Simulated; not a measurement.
Starting geometry of a relaxation of a model of amorphous gallium oxide (Ga28O42), as a machine-learned potential (CHGNet) left it. It is a model cell: composition and starting density were chosen by hand, and all elements were melted together.

```xyz
70
Lattice="9.7489 0.0000 0.0000 0.0000 9.7489 0.0000 0.0000 0.0000 9.7489" Properties=species:S:1:pos:R:3 pbc="T T T"
Ga     8.3780     5.2276     6.8680
Ga     1.9787     6.2952     7.1655
Ga     1.4736     5.8891     0.4167
Ga     5.6757     1.3103     4.5048
Ga     8.7880     7.7808     8.6147
Ga     6.2605     3.4950     7.3416
Ga     0.2151     0.8784     7.3313
Ga     6.7728     4.1509     3.9306
Ga     1.8934     1.7138     3.2343
Ga     5.2152     8.2600     0.8389
Ga     4.5475     1.7640     0.4296
Ga     1.4496     3.9891     5.3905
Ga     5.5934     7.0884     7.5199
Ga     2.5302     8.1687     2.4097
Ga     4.1289     5.8505     4.7971
Ga     1.6195     9.2442     5.3304
Ga     8.2342     1.5825     2.3152
Ga     8.3268     9.1591     4.6901
Ga     3.9136     4.0252     2.1368
Ga     5.0768     0.8368     7.4240
Ga     5.2031     8.3425     4.1930
Ga     7.2337     0.4153     9.2960
Ga     9.5193     4.1958     2.4474
Ga     0.5550     6.6796     3.9138
Ga     7.8472     7.8940     2.2441
Ga     2.9089     8.9710     8.5785
Ga     4.2579     5.1876     9.2942
Ga     9.1407     3.2019     9.2257
O      4.3569     0.2443     3.8956
O      0.1427     2.3765     2.7237
O      7.8587     4.9062     2.7037
O      8.2663     1.8193     0.4893
O      0.2219     4.4636     0.6678
O      6.8442     2.2977     3.4281
O      3.4676     7.5513     7.5479
O      8.6648     9.6148     8.1530
O      1.9717     2.3236     4.9562
O      0.8835     4.8703     3.7772
O      3.5954     7.3018     3.6717
O      2.4708     5.1951     8.6725
O      0.5056     2.4969     7.9876
O      8.5723     7.3860     3.9733
O      1.7475     9.5817     3.4475
O      0.4200     5.0808     6.5530
O      6.0100     7.7823     2.5145
O      0.7662     7.1329     8.7793
O      6.2162     1.9222     8.4621
O      7.8863     8.2669     0.4374
O      9.6374     0.3340     5.5232
O      6.5952     9.4823     5.1277
O      5.4234     6.9656     5.5340
O      5.7575     0.3761     0.8833
O      1.3066     7.4198     5.4513
O      7.2362     4.1988     5.7294
O      3.1505     5.4963     1.3561
O      8.3712     9.6265     2.8604
O      5.2401     2.1598     6.1110
O      4.9010     4.5009     3.6748
O      1.0121     7.1147     2.0726
O      1.8283     9.6754     7.1538
O      5.8652     9.0098     7.9908
O      4.9043     3.6043     0.5631
O      5.3635     6.7729     9.4935
O      5.2181     5.0132     7.6543
O      2.8800     5.1155     5.8572
O      7.8584     4.1395     8.2907
O      3.2044     2.2764     2.0000
O      7.6866     6.8819     7.3934
O      3.3018     8.6028     0.7430
O      3.6377     1.0026     8.7072
```

The numbers are results of PBE, scalar-relativistic without spin-orbit coupling (plane waves to 420 eV, PAW), not measurements. Sampling: the zone centre alone; Fermi-Dirac width 0.02 eV; no spin polarisation. The cell may change its volume and shape.

Bonds are counted up to Ga-Ga 2.68 Å, Ga-O 2.40 Å, O-O 1.58 Å. Two cations that share two anions don't count as bonded, nor two that share one unless they lie closer than Ga-Ga 2.61 Å.

Question: What does the relaxation do?

Answer: The energy falls by 21 meV/atom in 23 steps, and the largest force component goes from 0.39 to 0.026 eV/Å. The calculation finished and met its thresholds. The volume changes by -0.1 %, to 925.3 Å³ (the energy change holds a step of up to some meV/atom where a fresh plane-wave basis is taken at the new cell). The shape changes far more than the volume: the cubic cell distorts to the lattice vectors (10.17, 0.41, -0.02), (0.41, 9.65, 0.00) and (-0.02, 0.00, 9.45) Å. Stress components of up to 0.03 GPa stay. Mean coordination at one set of cut-offs (metal atoms count anions alone where O, N, F or Cl are present): Ga 4.39 to 4.36, O 2.93 to 2.90.

Question: Which 6 atoms move most, and how (Å, apart from the cell's own change and a common shift)?

Answer: 
| atom | dx | dy | dz |
|---|---|---|---|
| O61 | -0.94 | -0.10 | -0.50 |
| Ga9 | 0.96 | -0.27 | 0.28 |
| Ga25 | -0.19 | -0.78 | 0.16 |
| O30 | -0.33 | 0.17 | 0.61 |
| O48 | -0.28 | -0.57 | 0.18 |
| O35 | -0.34 | -0.40 | 0.37 |
